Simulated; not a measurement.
The 1x1 (110) surface of bcc Mo

All values below come from PBE (plane waves to 420 eV, PAW).

Model: 4-atom slab, 6.5 Å thick at the start (thin: gaps and levels are the slab's own), 12x12x1 mesh, Fermi-Dirac 0.1 eV, dipole correction, started from already relaxed positions, with 2 atoms held and the rest free; start symmetry kept, larger cells not searched; no spin, no spin-orbit, no U.

| Item | Result |
|---|---|
| work function of the top face | 4.59 eV |
| cost | roughly 51 core-seconds |
